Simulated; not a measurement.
A self-consistent single point of FeGe (P6mm, 6 atoms in the cell) with the unnamed code.

Level of theory: LDA (PW92), default PAW files made with PBE (plane waves; the unnamed code).

```
FeGe
1.0
    4.97261     0.00000     0.00000
   -2.48631     4.30641     0.00000
    0.00000     0.00000     4.09518
Fe Ge
3 3
Direct
  0.50000   0.00000   0.00000
  0.50000   0.50000   0.00000
  0.00000   0.50000   0.00000
  0.00000   0.00000   0.01221
  0.33333   0.66667   0.50000
  0.66667   0.33333   0.50000
```
Moments meant for the start (each program seeds them in its own way; μB, in the order of the atoms Fe Fe Fe Ge Ge Ge): 4.0 4.0 4.0 0.0 0.0 0.0.

Reference input (self-consistent single point, DFT, LDA (PW92), plane waves, default PAW files made with PBE): basis.ecutwfc = 420 eV; kpoints.mp_grid.grid = 5 5 5; hamiltonian.xc = lda; hamiltonian.pseudopotentials = {kind: paw} (the program's default PAW files); magnetization.spin_polarized = true; scf.occupations.method = fermi_dirac; scf.occupations.width = 0.1 eV. This run's input differs from it in these lines:

Unnamed-code input:
```diff
@@ -16,3 +16,3 @@
   mp_grid:
-    grid: [5, 5, 5]
+    grid: [8, 8, 9]
 hamiltonian:
```

Output (repeated stretches shortened):

```
SCF iter   1: F=—  HF=-25909.106174 eV  |F-HF|=—  |Δ(HF+E_count)|=         —  Δρ=1.85e-1 (↑1.85e-1 ↓1.37e-1)  dr2=4.07e0  dr2_m=2.02e1  M=4.320 μB ∫|m|=5.005 μB  β_m=0.30  ethr=3.10e-3  ⟨swp⟩=5.7  Hψ=21677  notcnv=0  defer=16
Mixer restart at iter 1: flushing history
all-band conjugate gradients solve this SCF's bands
preconditioner: auto → Kerker (q_TF=auto, 2.740 Å⁻¹)
   [... lines left out ...]
SCF iter  14: F=—  HF=-25908.123389 eV  |F-HF|=—  |Δ(HF+E_count)|=   3.32e-8  Δρ=3.51e-6 (↑1.77e-6 ↓3.51e-6)  dr2=2.03e-8  dr2_m=1.06e-9  M=3.871 μB ∫|m|=4.417 μB  β_m=0.78  ethr=1.12e-10  ⟨swp⟩=2.0  Hψ=10852  notcnv=0  defer=550
SCF iter  15: F=-25908.123389 eV  HF=-25908.123389 eV  |F-HF|=1.86e-10  |Δ(HF+E_count)|=   5.31e-9  Δρ=8.51e-7 (↑8.15e-7 ↓8.51e-7)  dr2=1.42e-9  dr2_m=7.83e-11  M=3.871 μB ∫|m|=4.417 μB  ethr=2.26e-11  ⟨swp⟩=7.9  Hψ=23947  notcnv=0
SCF 1 converged in 15 iterations: F = -25908.123389 eV  dr2 = 1.42e-9
Magnetization: 3.8707 μB (46.9354 up, 43.0646 down)
Absolute magnetization: 4.4188 μB (∫|ρ↑−ρ↓|, with the PAW one-centre terms)
Spin contamination: 0.0917 ħ² per cell (⟨S²⟩ above its minimum at these occupations)
Per-site moments (μB) at R_I (Å): [(1.3551288734845706, 1.0256013065493201), (1.3551288734845697, 1.0256013065493201), (1.3551288734845686, 1.0256013065493201), (-0.05898644510593335, 1.0258086554972938), (-0.03948271826574302, 1.031513940806797), [...]
Free energy (F): -25908.123389 eV
Internal energy: -25907.951819 eV  (E = F + TS)
E sigma→0 (E₀):  -25908.037604 eV
Entropy (-TS):   -0.171571 eV (-28.595 meV/atom)
Fermi energy:    14.167887 eV
--- Forces (eV/Å), atoms counted from 1 ---
  atom   1  Fe    -0.00000000    -0.00000000     0.03313873
   [... lines left out ...]
  atom   6  Ge     0.00000000    -0.00000000     0.05573191
--- Stress (GPa, compression-positive) ---
      -12.206059      -0.000000       0.000000
       -0.000000     -12.206059       0.000000
        0.000000      -0.000000     -14.794026
  P = ⅓ Tr σ = -13.0687 GPa (-130.687 kbar)
  The stress holds the Pulay correction. Without it, at fixed plane waves, as pw.x and ABINIT print it: P = -13.1626 GPa
```

The run converged in 15 iterations. Against the reference run the free energy goes up by 2.0 meV/atom, the pressure goes from -13.33 to -13.07 GPa, the largest force moves little (0.212 to 0.211 eV/Å) and the size of the net moment goes from 0.61 to 0.65 μB/atom.

The starting cell comes from a database of computed structures (which also holds hypothetical and non-ambient phases and stackings), without a prior relaxation at this level. Its lattice was rescaled by up to half a per cent. One atom was moved a little off its site on purpose. The magnetic order is ferromagnetic, as reached from the typed start. Hexagonal FeGe of this structure is really an antiferromagnet, with ferromagnetic Fe layers that alternate along c, which this cell with a single Fe layer cannot hold. With a pressure of about -13 GPa the cell is away from its equilibrium volume at this level. The unnamed code's pressure includes its estimate of the finite-basis (Pulay) stress.

Cost on one core of a shared machine: roughly 80 s.
